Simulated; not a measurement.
Starting structure for the (111) surface of germanium, C on one of 4 atoms under the surface, H on every dangling bond (bottom of the slab: Ge without C, H on every dangling bond, free).

```
CELL_PARAMETERS angstrom
      8.14587     0.00000     0.00000
     -4.07294     7.05453     0.00000
      0.00000     0.00000    30.00000
ATOMIC_POSITIONS crystal
  Ge 0.50000 0.00000 0.31987
  Ge 0.50000 0.50000 0.31987
  Ge 0.00000 0.00000 0.31987
  Ge 0.00000 0.50000 0.31987
  Ge 0.16667 0.83333 0.34758
  Ge 0.16667 0.33333 0.34758
  Ge 0.66667 0.83333 0.34758
  Ge 0.66667 0.33333 0.34758
  Ge 0.66667 0.83333 0.43072
  Ge 0.66667 0.33333 0.43072
  Ge 0.16667 0.83333 0.43072
  Ge 0.16667 0.33333 0.43072
  Ge 0.33333 0.66667 0.45843
  Ge 0.33333 0.16667 0.45843
  Ge 0.83333 0.66667 0.45843
  Ge 0.83333 0.16667 0.45843
  Ge 0.83333 0.66667 0.54157
  Ge 0.83333 0.16667 0.54157
  Ge 0.33333 0.66667 0.54157
  Ge 0.33333 0.16667 0.54157
  Ge 0.50000 0.50000 0.56928
  Ge 0.50000 0.00000 0.56928
  Ge 0.00000 0.50000 0.56928
  Ge 0.00000 0.00000 0.56928
  C  0.00000 0.50000 0.65242
  Ge 0.00000 0.00000 0.65242
  Ge 0.50000 0.50000 0.65242
  Ge 0.50000 0.00000 0.65242
  Ge 0.66667 0.33333 0.68013
  Ge 0.66667 0.83333 0.68013
  Ge 0.16667 0.33333 0.68013
  Ge 0.16667 0.83333 0.68013
  H  0.50000 0.00000 0.26753
  H  0.50000 0.50000 0.26753
  H  0.00000 0.00000 0.26753
  H  0.00000 0.50000 0.26753
  H  0.66667 0.33333 0.73247
  H  0.66667 0.83333 0.73247
  H  0.16667 0.33333 0.73247
  H  0.16667 0.83333 0.73247
```

Level of theory: PBE (plane waves to 420 eV, PAW).

Slab: 40 atoms, 13.9 Å thick at the start with caps and adatoms (thin: gaps and levels are the slab's own); k 4x4x1, smearing 0.025 eV, dipole-corrected; 8 atoms held, the rest relaxed; held to the start's symmetry, so lower structures may exist; no spin (no spin-polarised run to compare; every dangling bond is capped), no spin-orbit, no U. Held atoms (counted from 1): 13, 14, 15, 16, 17, 18, 19, 20.

Problem. Which atoms move most when this structure relaxes, how far, and what energy is gained?

Solution. the energy falls by 1.94 eV. In PBE it lies 0.20 eV a 1x1 cell over the lowest computed structure of the same composition (C on one of 4 surface atoms, H on every dangling bond). Moves over a fifth of the largest (Å, atoms counted from 1):

```csv
atom,Δx,Δy,Δz
H37,0.51,0.30,-0.39
H39,-0.51,0.30,-0.39
H40,0.00,-0.59,-0.39
Ge29,0.30,0.17,-0.36
Ge31,-0.30,0.17,-0.36
Ge32,0.00,-0.35,-0.36
C25,0.00,0.00,-0.31
```

Path of the relaxation:

```tsv
step	E − E_final (eV)	largest force component (eV/Å)
1	1.941	1.969
2	0.785	0.808
3	0.286	0.310
4	0.089	0.380
5	0.009	0.214
6	0.002	0.125
7	0.000	0.013
8	0.000	0.013
```
